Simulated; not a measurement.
Consider interstitial H in bixbyite In2O3, charge state -1. The step: several atoms move together, H the farthest; the atom moves 1.61 Å along (0.01, -0.01, -0.16) of the unit cell; the moving atom starts with neighbours In at 2.16; O at 0.98, O at 2.05 Å and ends with In at 2.16; O at 0.98, O at 2.05 Å. A PBE band (plane-wave PAW, one k-point at (0.250, 0.250, 0.250), 80 host sites, 37 SCF runs with any check of the saddle's order, static, no finite-size correction) gives a forward barrier of 0.36 eV. The saddle point's order was not checked. The charge state is imposed; whether it is stable for some Fermi level was not computed. H stays bound to O like a proton, and the two extra electrons sit in the host's lowest conduction band, not on H, so this is not the hop of a hydride ion. Neither k-point set used here samples Γ, where that band is lowest. Sites that were not tried may lie lower. The start lies 0.62 eV above the lowest site run (PBE).

Single points at the band's start and saddle point can refine it. Rough cost of one point, in units of the band's mean SCF on the same machine:

| Level | Cost of one point |
|---|---|
| PBE, a 2×2×2 k-point mesh shifted by half a step | about 5 |
| r2SCAN at 500 eV, one k-point at (0.250, 0.250, 0.250) | about 2 |

Which of these move the barrier by more than 0.1 eV, and how far does each move it?

Not one does. PBE, a 2×2×2 k-point mesh shifted by half a step: +0.01 eV; r2SCAN at 500 eV, one k-point at (0.250, 0.250, 0.250): +0.06 eV. Each functional is compared with PBE at the same k-points. The small shift on the mesh doesn't show convergence in k-points: in the perfect cubic host, all points of this mesh are equivalent by symmetry to the band's single k-point.

The program is a first-principles code.
